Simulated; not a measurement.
System: Ti vacancy in TiAl (P4/mmm) (neutral cell). Level of theory: PBE, PAW (plane waves to 420 eV).

36-site cell at the relaxed PBE lattice, a 2×2×2 k-point mesh shifted by half a step, smearing 0.10 eV, spin-restricted, no finite-size correction. Energies are static. Forms of the defect that were not tried may lie lower.

Barriers: single points on a 4×4×4 k-point mesh shifted by half a step at the bands' geometries (they differ from the bands' own by up to 0.13 eV, and are uncertain by about as much).

The step: a nearby Ti atom hops onto the vacant site. Atoms about the jump, Cartesian Å from the middle of the jump, before and after:

| atom | x0 | y0 | z0 | x1 | y1 | z1 |
|---|---|---|---|---|---|---|
| Ti1 | 0.00 | 1.37 | 0.00 | 0.00 | -1.37 | 0.00 |
| Al2 | -1.41 | -0.01 | -2.03 | -1.41 | 0.00 | -2.03 |
| Al3 | 1.41 | 0.00 | -2.03 | 1.41 | 0.00 | -2.03 |
| Al4 | -1.41 | 0.00 | 2.03 | -1.41 | 0.00 | 2.03 |
| Al5 | 1.41 | 0.00 | 2.03 | 1.41 | 0.00 | 2.03 |
| Ti6 | -2.78 | -1.42 | 0.00 | -2.82 | -1.40 | 0.00 |
| Ti7 | 2.82 | 1.40 | 0.00 | 2.78 | 1.41 | 0.00 |
| Ti8 | 2.78 | -1.41 | 0.00 | 2.82 | -1.40 | 0.00 |
| Ti9 | -2.82 | 1.40 | 0.00 | -2.78 | 1.41 | 0.00 |

### Question
Predict the transition state.

### Answer

| atom | x | y | z |
|---|---|---|---|
| Ti1 | 0.00 | 0.00 | -0.02 |
| Al2 | -1.51 | 0.00 | -2.17 |
| Al3 | 1.51 | 0.00 | -2.17 |
| Al4 | -1.51 | 0.00 | 2.15 |
| Al5 | 1.50 | 0.00 | 2.15 |
| Ti6 | -2.78 | -1.37 | -0.01 |
| Ti7 | 2.78 | 1.37 | -0.01 |
| Ti8 | 2.78 | -1.38 | -0.01 |
| Ti9 | -2.78 | 1.37 | -0.01 |
It lies 1.20 eV above the start and 1.20 eV above the end. The program found a first-order saddle point.
